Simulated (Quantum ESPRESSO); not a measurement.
**A self-consistent single point of LaSiPt (I4_1md, 6 atoms in the cell) with Quantum ESPRESSO**

Computed with PBEsol, GBRV 1.5 ultrasoft (PBESOL) pseudopotentials (plane waves; Quantum ESPRESSO 7.5).

The input file:

```fortran
&control
    calculation = 'scf',
    prefix = 'lasipt',
    outdir = './tmp/',
    pseudo_dir = './',
    tprnfor = .true.,
    tstress = .true.,
/
&system
    ibrav = 7,
    celldm(1) = 8.205769089,
    celldm(3) = 3.42206928761,
    nat = 6,
    ntyp = 3,
    ecutwfc = 40,
    ecutrho = 320,
    occupations = 'smearing',
    smearing = 'fermi-dirac',
    degauss = 0.0073499,
/
&electrons
    conv_thr = 1.0d-10,
    mixing_beta = 0.3,
/
ATOMIC_SPECIES
La   138.9055  la_pbesol_v1.uspp.F.UPF
Si    28.0850  si_pbesol_v1.uspp.F.UPF
Pt   195.0840  pt_pbesol_v1.4.uspp.F.UPF
ATOMIC_POSITIONS crystal
La    0.000000000    0.329960000    0.329960000
La   -0.500000000    0.579960000    0.079960000
Si    0.000000000    0.749630000    0.749630000
Si   -0.500000000    0.999630000    0.499630000
Pt    0.000000000    0.917410000    0.917410000
Pt   -0.500000000    0.167410000    0.667410000
K_POINTS automatic
6 6 6  0 0 0
```

Log, with long lists cut:

```
     G-vector sticks info
     --------------------
     sticks:   dense  smooth     PW     G-vecs:    dense   smooth      PW
     Sum        3069    1531    505                91419    32381    6097

     bravais-lattice index     =            7
     lattice parameter (alat)  =       8.2058  a.u.
     unit-cell volume          =     945.4024 (a.u.)^3
     number of atoms/cell      =            6
     number of atomic types    =            3
     number of electrons       =        62.00
     number of Kohn-Sham states=           37
     kinetic-energy cutoff     =      40.0000  Ry
     charge density cutoff     =     320.0000  Ry
     scf convergence threshold =      1.0E-10
     mixing beta               =       0.3000
     number of iterations used =            8  plain     mixing
     Exchange-correlation= SLA  PW   PSX  PSC
                           (   1   4  10   8   0   0   0)

     crystal axes: (cart. coord. in units of alat)
               a(1) = (   0.500000  -0.500000   1.711035 )
               a(2) = (   0.500000   0.500000   1.711035 )
               a(3) = (  -0.500000  -0.500000   1.711035 )

     reciprocal axes: (cart. coord. in units 2 pi/alat)
               b(1) = (  1.000000 -1.000000  0.000000 )
               b(2) = (  0.000000  1.000000  0.292221 )
               b(3) = ( -1.000000  0.000000  0.292221 )

     ./la_pbesol_v1.uspp.F.UPF
     Pseudo is Ultrasoft + core correction, Zval = 11.0
     Using radial grid of  995 points,  8 beta functions with:
     Q(r) pseudized with  8 coefficients,  rinner =    1.700   1.700   1.700
                                                       1.700   1.700   1.700
                                                       1.700

     ./si_pbesol_v1.uspp.F.UPF
     Pseudo is Ultrasoft + core correction, Zval =  4.0
     Using radial grid of  899 points,  6 beta functions with:
     Q(r) pseudized with  8 coefficients,  rinner =    0.900   0.900   0.900
                                                       0.900   0.900

     ./pt_pbesol_v1.4.uspp.F.UPF
     Pseudo is Ultrasoft + core correction, Zval = 16.0
     Using radial grid of  985 points,  6 beta functions with:
     Q(r) pseudized with  8 coefficients,  rinner =    1.300   1.300   1.300
                                                       1.300   1.300

     atomic species   valence    mass     pseudopotential
     La               11.00   138.90550     La( 1.00)
     Si                4.00    28.08500     Si( 1.00)
     Pt               16.00   195.08400     Pt( 1.00)

      8 Sym. Ops. (no inversion) found ( 4 have fractional translation)

   Cartesian axes

     site n.     atom                  positions (alat units)
         1        La     tau(   1) = (   0.0000000   0.0000000   1.1291460  )
         2        La     tau(   2) = (   0.0000000   0.5000000   0.2736287  )
         3        Si     tau(   3) = (   0.0000000   0.0000000   2.5652858  )
         4        Si     tau(   4) = (   0.0000000   0.5000000   1.7097685  )
         5        Pt     tau(   5) = (   0.0000000   0.0000000   3.1394406  )
         6        Pt     tau(   6) = (  -0.5000000   0.0000000   0.5728886  )

     number of k points=    30  Fermi-Dirac smearing, width (Ry)=  0.0073
                       cart. coord. in units 2pi/alat
        k(    1) = (   0.0000000   0.0000000   0.0000000), wk =   0.0092593
        k(    2) = (  -0.1666667   0.0000000   0.0487035), wk =   0.0740741
        k(    3) = (  -0.3333333   0.0000000   0.0974070), wk =   0.0740741
   [... 27 lines left out ...]

     Dense  grid:    91419 G-vectors     FFT dimensions: (  90,  96,  96)

     Smooth grid:    32381 G-vectors     FFT dimensions: (  64,  64,  64)

     Initial potential from superposition of free atoms

     starting charge      60.9399, renormalised to      62.0000

     negative rho (up, down):  5.242E-01 0.000E+00

     Self-consistent Calculation

     iteration #  1     ecut=    40.00 Ry     beta= 0.30
     Davidson diagonalization with overlap
     ethr =  1.00E-02,  avg # of iterations =  2.0

     negative rho (up, down):  4.650E-01 0.000E+00

     total energy              =    -642.99255628 Ry
     estimated scf accuracy    <       6.65161701 Ry

     iteration #  2     ecut=    40.00 Ry     beta= 0.30
     Davidson diagonalization with overlap
     ethr =  1.00E-02,  avg # of iterations =  4.0

     negative rho (up, down):  4.708E-01 0.000E+00

     total energy              =    -645.01366474 Ry
     estimated scf accuracy    <       1.76991244 Ry

     iteration #  3     ecut=    40.00 Ry     beta= 0.30
     Davidson diagonalization with overlap
     ethr =  2.85E-03,  avg # of iterations =  2.0

     negative rho (up, down):  4.761E-01 0.000E+00

     total energy              =    -644.91944841 Ry
     estimated scf accuracy    <       0.33364313 Ry

   [... 13 blocks of this kind left out ...]

     iteration # 17     ecut=    40.00 Ry     beta= 0.30
     Davidson diagonalization with overlap
     ethr =  4.79E-12,  avg # of iterations =  4.0

     negative rho (up, down):  4.601E-01 0.000E+00

     total energy              =    -645.09325239 Ry
     estimated scf accuracy    <          1.0E-09 Ry

     iteration # 18     ecut=    40.00 Ry     beta= 0.30
     Davidson diagonalization with overlap
     ethr =  1.66E-12,  avg # of iterations =  2.4

     negative rho (up, down):  4.601E-01 0.000E+00

     End of self-consistent calculation

          k = 0.0000 0.0000 0.0000 (  4089 PWs)   bands (ev):

   -40.3673 -40.3658 -40.3614 -40.3614 -40.2144 -40.2144 -20.1970 -20.1693
    -4.1377  -3.7856  -3.7856  -3.7522  -3.7522  -3.7334   3.2019   4.7700
     7.3566   7.6874   8.2567   8.2567   8.7117   8.8231   9.1061   9.1341
     9.1341   9.3481   9.6200  11.9982  11.9982  12.6466  12.7367  12.7367
    12.9795  13.1371  14.5127  14.5127  14.5561

          k =-0.1667 0.0000 0.0487 (  4051 PWs)   bands (ev):

   -40.3672 -40.3658 -40.3616 -40.3614 -40.2145 -40.2144 -20.1923 -20.1678
    -4.1053  -3.8648  -3.8290  -3.7829  -3.7444  -3.7362   3.4678   4.7534
     7.4446   7.7638   8.1953   8.2652   8.7040   8.8938   8.9023   9.2551
     9.2788   9.3627   9.6388  11.1678  11.9955  12.0654  12.6127  12.9096
    13.3486  13.4158  14.3530  14.4782  14.5276

   [... 28 blocks of this kind left out ...]

     the Fermi energy is    12.3903 ev

!    total energy              =    -645.09325239 Ry
     estimated scf accuracy    <          8.9E-11 Ry
     smearing contrib. (-TS)   =      -0.00934106 Ry
     internal energy E=F+TS    =    -645.08391134 Ry

     The total energy is F=E-TS. E is the sum of the following terms:
     one-electron contribution =    -157.73142602 Ry
     hartree contribution      =     111.93070009 Ry
     xc contribution           =    -219.48214802 Ry
     ewald contribution        =    -379.80103738 Ry

     convergence has been achieved in  18 iterations

     negative rho (up, down):  4.601E-01 0.000E+00

     Forces acting on atoms (cartesian axes, Ry/au):

     atom    1 type  1   force =     0.00000000    0.00000000   -0.00078540
     atom    2 type  1   force =     0.00000000    0.00000000   -0.00078540
     atom    3 type  2   force =     0.00000000    0.00000000   -0.00008619
     atom    4 type  2   force =     0.00000000    0.00000000   -0.00008619
     atom    5 type  3   force =     0.00000000    0.00000000    0.00087159
     atom    6 type  3   force =     0.00000000    0.00000000    0.00087159

     Total force =     0.001664     Total SCF correction =     0.000000

     negative rho (up, down):  4.601E-01 0.000E+00
          total   stress  (Ry/bohr**3)                   (kbar)     P=      -81.37
  -0.00052522   0.00000000   0.00000000          -77.26        0.00        0.00
  -0.00000000  -0.00052522  -0.00000000           -0.00      -77.26       -0.00
   0.00000000  -0.00000000  -0.00060894            0.00       -0.00      -89.58

   JOB DONE.
```

The run converged in 18 iterations.

The starting cell comes from a database of computed structures (which also holds hypothetical and non-ambient phases and stackings), without a prior relaxation at this level. Its lattice was rescaled by a random factor within 2.5 % of one. Spin polarisation is off. With a pressure of about -8 GPa the cell is away from its equilibrium volume at this level.

Cost on one core of a shared machine: roughly 7 min.
